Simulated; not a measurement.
CdS in the wurtzite type, held in plane at the (0001) lattices named and relaxed along the normal. Left out are strains over 5 % and unequal in-plane strains.

Values marked by level come from PBE (plane waves to 420 eV, PAW); r2SCAN (plane waves to 500 eV, PAW); PBE with spin-orbit coupling (plane waves to 420 eV, PAW); HSE06 (plane waves to 420 eV, PAW); HSE06 with spin-orbit coupling (plane waves to 420 eV, PAW). Geometries and values that name no level are of the first. Values not marked SOC have no spin–orbit coupling. HSE06 ran on meshes of its own (6×6×3); its edges and gaps are taken over the mesh and over extra points off it, mostly where PBE has its edges.

| in-plane lattice of | in-plane strain (%) | strain along the normal (%) |
|---|---|---|
| ZnSe | -3.540 | 3.08 |
| MgS | -3.390 | 2.94 |
| CdS -2 % | -2.000 | 1.77 |
| CdS -1 % | -1.000 | 0.87 |
| CdSe -3 % | 1.310 | -1.09 |
| CdS +2 % | 2.000 | -1.73 |
| CdSe -2 % | 2.360 | withheld |
| CdS +3 % | 3.000 | -2.60 |
| ZnTe | 3.890 | -3.40 |
| CdSe | 4.440 | -3.81 |

### Question
Fit y = a + b x to the rows shown by least squares, with x the second column and y the third, and predict the withheld row.

### Answer
The fit gives a = 0.013 and b = -0.867, with a root-mean-square miss of 0.022 on the rows shown. At x = 2.360 it predicts -2.03; the run gives -1.99, a miss of -0.04.
